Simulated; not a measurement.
```
CELL_PARAMETERS angstrom
      2.87922     0.00000     0.00000
     -1.43961     2.49348     0.00000
      0.00000     0.00000    34.11300
ATOMIC_POSITIONS crystal
  Ti 0.33333 0.66667 0.26934
  Ti 0.66667 0.33333 0.33318
  Ti 0.33333 0.66667 0.40208
  Ti 0.66667 0.33333 0.46832
  Al 0.33333 0.66667 0.53331
  Al 0.66667 0.33333 0.59762
  Al 0.00000 0.00000 0.66291
  Al 0.33333 0.66667 0.72953
```

The numbers are results of PBE+D3(BJ) (plane waves to 420 eV, PAW), not measurements. No spin–orbit coupling; the runs are not spin-polarised. Its k-point mesh 18×18×1, Fermi–Dirac width 0.05 eV. A dipole correction is on.

Q: Name the layers and their stacking, and give its binding.

A: Al-slab (1×1) on Ti-slab (1×1), started at parallel, shifted by (1/3,2/3) (facing atoms over hollows or bridges; layers strained to one cell); the local minimum reached from a spacing of 2.2 Å, and another start can end elsewhere.
```
Property                                                                        Value
-------------------------------------------------------------------  ----------------
step of the vacuum level across the stack (top less bottom)                  -0.53 eV
in-plane strain of Al-slab against the same thin slab relaxed alone            +4.4 %
interaction energy of the frozen layers                                 -276.6 meV/Å²
interaction energy without the D3 term at this geometry                 -207.3 meV/Å²
work functions of the lower and upper faces                          4.48 and 3.95 eV
```
